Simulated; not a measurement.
## ZnCu2SnSe4: strain tensor (xx, yy, zz, yz, xz, xy) = (−0.02, −2.36, +1.09, +0.57, +0.21, −1.05) %

Base system: ZnCu2SnSe4 (space group I-4, No. 82; a = 5.7637 Å, c = 11.5262 Å). Axes: x, y, z lie along a, b, c of the conventional cell.

It is then changed as follows: strain tensor (xx, yy, zz, yz, xz, xy) = (−0.02, −2.36, +1.09, +0.57, +0.21, −1.05) %; the atoms relax in the strained cell.

All numbers come from PBE (plane waves to 420 eV, PAW, no spin-orbit coupling), earlier PAW set. Settings: 8×8×8 k-points, 0.05 eV Fermi–Dirac smearing.

* **Volume per atom**: 23.61 Å³ (base 23.93 Å³)
* **Space group**: P1 (No. 1) (base I-4 (No. 82))
* **Energy relative to the base (free energy F)**: +3.6 meV/atom
* **Pressure (mean of the normal stresses, compression positive)**: 0.7 GPa (base 0.0 GPa)
* **Band gap**: zero (base zero)
* **Valley order (the lowest conduction-band minima on the path, energy above the VBM, named in the base's zone)**: Γ 0.03 eV; X (1/2, 1/2, 0) 0.06 eV; X (0, 0, 1/2) 0.14 eV; M (1/2, 1/2, 1/2) 0.78 eV (base Γ 0.03 eV; X (0, 0, 1/2) 0.13 eV; M (1/2, 1/2, 1/2) 0.84 eV)
* **Largest internal atomic displacement**: 0.017 Å
* **Stress (xx, yy, zz, yz, xz, xy; compression positive)**: (0.7, 1.3, 0.3, -0.4, -0.1, 0.7) GPa (rough)

Without a gap, meshes like the base's 8×8×8 leave anisotropic stresses uncertain by several tenths of a GPa, and small strain energies with them. Stability against distortions was not tested. All final runs are without spin polarisation. Gaps under 0.05 eV, about the width of the smearing, are given as zero. A zero or small gap of ZnCu2SnSe4 can be the functional's error rather than a property of the material.

The program is a quantum-chemistry and plane-wave code.
